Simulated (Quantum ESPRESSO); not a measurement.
## A self-consistent single point of MoS2 (P6_3/mmc, 6 atoms in the cell) with Quantum ESPRESSO

Method: PBEsol, PseudoDojo standard norm-conserving (PBESOL) pseudopotentials (plane waves; Quantum ESPRESSO).

The input file:

```fortran
&control
   calculation = 'scf',
   prefix = 'scf',
   outdir = './tmp',
   pseudo_dir = './',
   tprnfor = .true.,
   tstress = .true.,
/
&system
   ibrav = 0,
   nat = 6,
   ntyp = 2,
   ecutwfc = 80,
   occupations = 'smearing',
   smearing = 'gaussian',
   degauss = 0.000734986,
/
&electrons
   conv_thr = 1.0d-10,
   mixing_beta = 0.3,
/
ATOMIC_SPECIES
Mo    95.9500  Mo.upf
S     32.0600  S.upf
ATOMIC_POSITIONS crystal
Mo    0.000000000    0.000000000    0.250000000
Mo    0.000000000    0.000000000    0.750000000
S     0.333333333    0.666666667    0.367740000
S     0.666666667    0.333333333    0.632260000
S     0.666666667    0.333333333    0.867740000
S     0.333333333    0.666666667    0.132260000
K_POINTS automatic
12 12 3  0 0 0
CELL_PARAMETERS angstrom
   3.185110977     0.000000000     0.000000000
  -1.592555488     2.758387020     0.000000000
   0.000000000     0.000000000    13.177072000
```

Output (repeated stretches shortened):

```
     Message from routine setup:
     using ibrav=0 with symmetry is DISCOURAGED, use correct ibrav instead
     G-vector sticks info
     --------------------
     sticks:   dense  smooth     PW     G-vecs:    dense   smooth      PW
     Sum         805     805    241                75453    75453   11849

     bravais-lattice index     =            0
     lattice parameter (alat)  =       6.0190  a.u.
     unit-cell volume          =     781.2595 (a.u.)^3
     number of atoms/cell      =            6
     number of atomic types    =            2
     number of electrons       =        52.00
     number of Kohn-Sham states=           31
     kinetic-energy cutoff     =      80.0000  Ry
     charge density cutoff     =     320.0000  Ry
     scf convergence threshold =      1.0E-10
     mixing beta               =       0.3000
     number of iterations used =            8  plain     mixing
     Exchange-correlation= PBESOL
                           (   1   4  10   8   0   0   0)

     crystal axes: (cart. coord. in units of alat)
               a(1) = (   1.000000   0.000000   0.000000 )
               a(2) = (  -0.500000   0.866025   0.000000 )
               a(3) = (   0.000000   0.000000   4.137084 )

     reciprocal axes: (cart. coord. in units 2 pi/alat)
               b(1) = (  1.000000  0.577350 -0.000000 )
               b(2) = (  0.000000  1.154701  0.000000 )
               b(3) = (  0.000000 -0.000000  0.241716 )

     ./Mo.upf
     Pseudo is Norm-conserving + core correction, Zval = 14.0
     Using radial grid of 1640 points,  6 beta functions with:

     ./S.upf
     Pseudo is Norm-conserving + core correction, Zval =  6.0
     Using radial grid of 1146 points,  6 beta functions with:

     atomic species   valence    mass     pseudopotential
     Mo               14.00    95.95000     Mo( 1.00)
     S                 6.00    32.06000     S ( 1.00)

     24 Sym. Ops., with inversion, found (12 have fractional translation)

   Cartesian axes

     site n.     atom                  positions (alat units)
         1        Mo     tau(   1) = (   0.0000000   0.0000000   1.0342710  )
         2        Mo     tau(   2) = (   0.0000000   0.0000000   3.1028131  )
         3        S      tau(   3) = (  -0.0000000   0.5773503   1.5213713  )
         4        S      tau(   4) = (   0.5000000   0.2886751   2.6157128  )
         5        S      tau(   5) = (   0.5000000   0.2886751   3.5899134  )
         6        S      tau(   6) = (  -0.0000000   0.5773503   0.5471707  )

     number of k points=    38  Gaussian smearing, width (Ry)=  0.0007
                       cart. coord. in units 2pi/alat
        k(    1) = (   0.0000000   0.0000000   0.0000000), wk =   0.0046296
        k(    2) = (   0.0000000   0.0000000   0.0805720), wk =   0.0092593
        k(    3) = (   0.0000000   0.0962250   0.0000000), wk =   0.0277778
   [... 35 lines left out ...]

     Dense  grid:    75453 G-vectors     FFT dimensions: (  36,  36, 144)

     Initial potential from superposition of free atoms

     starting charge      51.9973, renormalised to      52.0000

     Self-consistent Calculation

     iteration #  1     ecut=    80.00 Ry     beta= 0.30
     Davidson diagonalization with overlap
     ethr =  1.00E-02,  avg # of iterations =  2.7

     total energy              =    -369.44833926 Ry
     estimated scf accuracy    <       0.88506653 Ry

     iteration #  2     ecut=    80.00 Ry     beta= 0.30
     Davidson diagonalization with overlap
     ethr =  1.70E-03,  avg # of iterations =  4.2

     total energy              =    -369.61642503 Ry
     estimated scf accuracy    <       0.46315880 Ry

     iteration #  3     ecut=    80.00 Ry     beta= 0.30
     Davidson diagonalization with overlap
     ethr =  8.91E-04,  avg # of iterations =  2.0

     total energy              =    -369.64713558 Ry
     estimated scf accuracy    <       0.04504703 Ry

   [... 12 blocks of this kind left out ...]

     iteration # 16     ecut=    80.00 Ry     beta= 0.30
     Davidson diagonalization with overlap
     ethr =  1.98E-13,  avg # of iterations =  4.3

     total energy              =    -369.66325063 Ry
     estimated scf accuracy    <          1.5E-10 Ry

     iteration # 17     ecut=    80.00 Ry     beta= 0.30
     Davidson diagonalization with overlap
     ethr =  1.98E-13,  avg # of iterations =  1.8

     End of self-consistent calculation

          k = 0.0000 0.0000 0.0000 (  9473 PWs)   bands (ev):

   -51.7448 -51.7448 -25.9203 -25.9203 -25.7056 -25.7056 -25.7056 -25.7056
    -5.1268  -5.0203  -3.8121  -3.6255   3.0838   3.6416   6.3527   6.3527
     6.3588   6.3588   6.6110   7.4818   7.4818   7.4856   7.4856   8.0883
     8.6931   9.5496  11.7647  11.7647  11.8246  11.8247  12.0650

          k = 0.0000 0.0000 0.0806 (  9497 PWs)   bands (ev):

   -51.7448 -51.7448 -25.9203 -25.9203 -25.7056 -25.7056 -25.7056 -25.7056
    -5.1024  -5.0494  -3.7634  -3.6703   3.2052   3.4802   6.3543   6.3543
     6.3573   6.3573   6.9090   7.4827   7.4827   7.4846   7.4846   7.5710
     9.0737   9.4292  11.7779  11.7779  11.8075  11.8075  12.0791

   [... 36 blocks of this kind left out ...]

     the Fermi energy is     9.8511 ev

!    total energy              =    -369.66325063 Ry
     estimated scf accuracy    <          3.5E-11 Ry
     smearing contrib. (-TS)   =      -0.00000000 Ry
     internal energy E=F+TS    =    -369.66325063 Ry

     The total energy is F=E-TS. E is the sum of the following terms:
     one-electron contribution =    -219.46273307 Ry
     hartree contribution      =     129.49350347 Ry
     xc contribution           =     -66.22596651 Ry
     ewald contribution        =    -213.46805451 Ry

     convergence has been achieved in  17 iterations

     Forces acting on atoms (cartesian axes, Ry/au):

     atom    1 type  1   force =    -0.00000000   -0.00000000   -0.00000000
     atom    2 type  1   force =     0.00000000    0.00000000   -0.00000000
     atom    3 type  2   force =    -0.00000000   -0.00000000   -0.00525086
     atom    4 type  2   force =    -0.00000000   -0.00000000    0.00525086
     atom    5 type  2   force =     0.00000000    0.00000000   -0.00525086
     atom    6 type  2   force =    -0.00000000    0.00000000    0.00525086

     Total force =     0.010502     Total SCF correction =     0.000012

          total   stress  (Ry/bohr**3)                   (kbar)     P=      -29.88
  -0.00025871   0.00000000   0.00000000          -38.06        0.00        0.00
   0.00000000  -0.00025871  -0.00000000            0.00      -38.06       -0.00
   0.00000000   0.00000000  -0.00009189            0.00        0.00      -13.52

   JOB DONE.
```

The run converged in 17 iterations.

The starting cell comes from a database of computed structures (which also holds hypothetical and non-ambient phases and stackings), without a prior relaxation at this level. Here the Mo atoms of neighbouring layers sit directly above each other (2Ha stacking), unlike in natural 2H molybdenite, which has the same space group but Mo above S. Its lattice was rescaled by a random factor within 2.5 % of one.

Cost on one core of a shared machine: roughly 4 min.
